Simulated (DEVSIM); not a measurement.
Structure: TiN/Al2O3/p-InP capacitor, at 250 K.

```tsv
layer (left to right)	material	thickness (nm)	Na (cm⁻³)
1	Al2O3	28.0	-
2	InP	5500	1.3e16
```

Metal gate on the left, work function 4.7 eV. Fixed charge at the semiconductor interface -1e10 cm⁻² (in units of +e); no interface traps.

This is a model device: material constants are rounded textbook-type values typed into the input, and sizes, dopings and lifetimes were drawn at random. Values at 300 K; Nc and Nv go as T^1.5, mobilities as T to minus their exponent, the gap by Varshni's rule with the affinity fixed.

```csv
parameter,Al2O3,InP
gap (eV),6.8,1.344
affinity (eV),1.35,4.38
permittivity,9,12.5
Nc (cm⁻³),-,5.7e17
Nv (cm⁻³),-,1.1e19
Varshni α (eV/K),-,0.000363
Varshni β (K),-,162
```

Simulated with DEVSIM: 1D Poisson equation in equilibrium, Boltzmann statistics, complete ionisation; no quantum confinement or tunnelling. Metal contacts follow the ideal Schottky-Mott rule: no Fermi-level pinning, no interface dipoles.

**Question.** Tabulate band edges, carrier densities and field at -0.1 V on the gate.

**Answer.** Energies count from the Fermi level of the right contact; mesh points crowd at the junctions.

```json
[
 {"x (μm)": "0.000", "Ec (eV)": "3.450", "Ev (eV)": "-3.350", "n (cm⁻³)": "< 1e2", "p (cm⁻³)": "< 1e2", "field (V/cm)": "67000"},
 {"x (μm)": "0.001664", "Ec (eV)": "3.461", "Ev (eV)": "-3.339", "n (cm⁻³)": "< 1e2", "p (cm⁻³)": "< 1e2", "field (V/cm)": "67000"},
 {"x (μm)": "0.005513", "Ec (eV)": "3.487", "Ev (eV)": "-3.313", "n (cm⁻³)": "< 1e2", "p (cm⁻³)": "< 1e2", "field (V/cm)": "67000"},
 {"x (μm)": "0.01400", "Ec (eV)": "3.544", "Ev (eV)": "-3.256", "n (cm⁻³)": "< 1e2", "p (cm⁻³)": "< 1e2", "field (V/cm)": "67000"},
 {"x (μm)": "0.02427", "Ec (eV)": "3.614", "Ev (eV)": "-3.186", "n (cm⁻³)": "< 1e2", "p (cm⁻³)": "< 1e2", "field (V/cm)": "67000"},
 {"x (μm)": "0.02711", "Ec (eV)": "3.633", "Ev (eV)": "-3.167", "n (cm⁻³)": "< 1e2", "p (cm⁻³)": "< 1e2", "field (V/cm)": "67000"},
 {"x (μm)": "0.02841", "Ec (eV)": "0.611", "Ev (eV)": "-0.749", "n (cm⁻³)": "210000", "p (cm⁻³)": "6700", "field (V/cm)": "47000"},
 {"x (μm)": "0.03217", "Ec (eV)": "0.628", "Ev (eV)": "-0.731", "n (cm⁻³)": "93000", "p (cm⁻³)": "15000", "field (V/cm)": "46000"},
 {"x (μm)": "0.04015", "Ec (eV)": "0.665", "Ev (eV)": "-0.695", "n (cm⁻³)": "17000", "p (cm⁻³)": "82000", "field (V/cm)": "45000"},
 {"x (μm)": "0.06008", "Ec (eV)": "0.750", "Ev (eV)": "-0.609", "n (cm⁻³)": "320", "p (cm⁻³)": "4400000", "field (V/cm)": "41000"},
 {"x (μm)": "0.1098", "Ec (eV)": "0.931", "Ev (eV)": "-0.428", "n (cm⁻³)": "< 1e2", "p (cm⁻³)": "2.0e10", "field (V/cm)": "32000"},
 {"x (μm)": "0.3176", "Ec (eV)": "1.216", "Ev (eV)": "-0.144", "n (cm⁻³)": "< 1e2", "p (cm⁻³)": "1.1e16", "field (V/cm)": "1300"},
 {"x (μm)": "0.7527", "Ec (eV)": "1.220", "Ev (eV)": "-0.139", "n (cm⁻³)": "< 1e2", "p (cm⁻³)": "1.3e16", "field (V/cm)": "≈ 0"},
 {"x (μm)": "1.839", "Ec (eV)": "1.220", "Ev (eV)": "-0.139", "n (cm⁻³)": "< 1e2", "p (cm⁻³)": "1.3e16", "field (V/cm)": "≈ 0"},
 {"x (μm)": "4.267", "Ec (eV)": "1.220", "Ev (eV)": "-0.139", "n (cm⁻³)": "< 1e2", "p (cm⁻³)": "1.3e16", "field (V/cm)": "≈ 0"},
 {"x (μm)": "5.024", "Ec (eV)": "1.220", "Ev (eV)": "-0.139", "n (cm⁻³)": "< 1e2", "p (cm⁻³)": "1.3e16", "field (V/cm)": "≈ 0"},
 {"x (μm)": "5.327", "Ec (eV)": "1.220", "Ev (eV)": "-0.139", "n (cm⁻³)": "< 1e2", "p (cm⁻³)": "1.3e16", "field (V/cm)": "≈ 0"},
 {"x (μm)": "5.448", "Ec (eV)": "1.220", "Ev (eV)": "-0.139", "n (cm⁻³)": "< 1e2", "p (cm⁻³)": "1.3e16", "field (V/cm)": "≈ 0"},
 {"x (μm)": "5.505", "Ec (eV)": "1.220", "Ev (eV)": "-0.139", "n (cm⁻³)": "< 1e2", "p (cm⁻³)": "1.3e16", "field (V/cm)": "≈ 0"},
 {"x (μm)": "5.520", "Ec (eV)": "1.220", "Ev (eV)": "-0.139", "n (cm⁻³)": "< 1e2", "p (cm⁻³)": "1.3e16", "field (V/cm)": "≈ 0"},
 {"x (μm)": "5.525", "Ec (eV)": "1.220", "Ev (eV)": "-0.139", "n (cm⁻³)": "< 1e2", "p (cm⁻³)": "1.3e16", "field (V/cm)": "≈ 0"},
 {"x (μm)": "5.528", "Ec (eV)": "1.220", "Ev (eV)": "-0.139", "n (cm⁻³)": "< 1e2", "p (cm⁻³)": "1.3e16", "field (V/cm)": "≈ 0"}
]
```
